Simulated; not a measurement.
Consider GeF$_{4}$ (space group I-43m, No. 217).

```cif
data_F8Ge2
_chemical_formula_sum 'Ge2 F8'
_space_group_name_H-M_alt 'I-43m'
_space_group_IT_number 217
_space_group_name_Hall 'I -4 2 3'
_cell_length_a 5.84218
_cell_length_b 5.84218
_cell_length_c 5.84218
_cell_angle_alpha 90.000
_cell_angle_beta 90.000
_cell_angle_gamma 90.000
loop_
_atom_site_label
_atom_site_type_symbol
_atom_site_symmetry_multiplicity
_atom_site_Wyckoff_symbol
_atom_site_fract_x
_atom_site_fract_y
_atom_site_fract_z
_atom_site_occupancy
Ge1 Ge 2 a 0.00000 0.00000 0.00000 1
F1 F 8 c 0.16936 0.16936 0.16936 1
```
(The calculation used a cell of 5 atoms; values per cell refer to that cell.)

Method: PBE (PAW; 420 eV plane waves; no spin-orbit coupling), earlier PAW set.

Base values:

| Quantity | Value |
|---|---|
| Gap character | indirect, H → Γ |
| Band gap | 5.70 eV |
| Lattice parameter a | 5.842 Å |
| Smallest direct gap | 6.08 eV |
| Electron mass | 0.89 mₑ (at Γ) |

Modification: a hydrostatic pressure of 0.7 GPa.

Question: Predict the new gap character, band gap, lattice parameter a, smallest direct gap and electron mass.

Answer: The gap character remains indirect, H → Γ; the band gap decreases by 0.21 eV (5.70 eV → 5.49 eV); the lattice parameter a shrinks by 0.259 Å, from 5.842 Å to 5.583 Å; the smallest direct gap falls by 0.212 eV, from 6.08 eV to 5.86 eV; the electron mass changes from 0.89 mₑ (at Γ) to 0.82 mₑ (at Γ).

Load acts through the strain it causes; cell and atoms are relaxed under it. Masses are band curvatures over ±0.01 Å⁻¹ around the edge. No phonon test of stability was made.
